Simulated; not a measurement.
diamond-type Ge, (001) cell, strained to Si -1.0% (held in plane at the lattice of Si strained by -1 %): strain -5.98 and -5.98 % in plane, +4.47 % along the normal after relaxing.

```yaml
crystal:
  lattice:
    - [3.83035, 0.00000, 0.00000]
    - [0.00000, 3.83035, 0.00000]
    - [0.00000, 0.00000, 6.01877]
  atoms:
    - { symbol: Ge, position: [0.00000, 0.00000, 0.00000] }
    - { symbol: Ge, position: [0.50000, 0.00000, 0.25000] }
    - { symbol: Ge, position: [0.50000, 0.50000, 0.50000] }
    - { symbol: Ge, position: [0.00000, 0.50000, 0.75000] }
```

Levels used, each named beside its values: PBE (plane waves to 420 eV, PAW); r2SCAN (plane waves to 500 eV, PAW); PBE with spin-orbit coupling (plane waves to 420 eV, PAW); HSE06 (plane waves to 420 eV, PAW); HSE06 with spin-orbit coupling (plane waves to 420 eV, PAW). Geometries and values that name no level are of the first. Values not marked SOC have no spin–orbit coupling; PBE gaps are too small against experiment. Its k-point mesh 8×8×5, Fermi–Dirac width 0.01 eV. HSE06 ran on meshes of its own (5×5×4, 5×5×3); its edges and gaps are taken over the mesh and over extra points off it, mostly where PBE has its edges.

All levels ran on one geometry.

```tsv
level	mesh	gap (eV)	valence edge over the mean potential (eV)	conduction edge (eV)
PBE	8×8×5	closed, bands overlapping by 0.3	–	–
r2SCAN	8×8×5	under 0.05	–	–
HSE06	5×5×4	___	___	___
PBE+SOC	8×8×5	closed, bands overlapping by 0.3	–	–
HSE06+SOC	5×5×3	___	___	___
```

### Question
Complete the blanks.

### Answer

- HSE06, gap (eV): 0.31
- HSE06, valence edge over the mean potential (eV): 4.32
- HSE06, conduction edge (eV): 4.63
- HSE06+SOC, gap (eV): 0.21
- HSE06+SOC, valence edge over the mean potential (eV): 4.43
- HSE06+SOC, conduction edge (eV): 4.63
